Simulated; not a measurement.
Surface energy of the (110) surface of rock-salt HfN in its 1x1 cell (cut with top plane Hf + N, bottom plane Hf + N), outermost plane spacing 1.61 Å in the ideal cut, worked from total energies, which count from the potentials' own zero.

All values below come from LDA, at the PBE geometry (plane waves to 420 eV, PAW).

Model: 14-atom slab, Hf7N7, 9.6 Å thick at the start (thin: gaps and levels are the slab's own), 12x8x1 mesh, Fermi-Dirac 0.1 eV, dipole correction, single point; on the structure that PBE left under its start's symmetry; no spin, no spin-orbit, no U.

| quantity | value |
|---|---|
| slab, Hf7N7 | -110976.3162 eV |
| bulk cell, HfN, on the slab's in-plane mesh | -15854.5881 eV |
| area of one face | 14.624 Å² |

Problem. What surface energy follows, as the mean over the slab's two faces?

Solution. the slab holds N = 7 bulk cells, so E(slab) − N·E(bulk) = 5.800 eV. Divided by 2A = 29.25 Å² this is 198.3 meV/Å², and with 1 eV/Å² = 16.02 J/m², γ = 3.18 J/m².
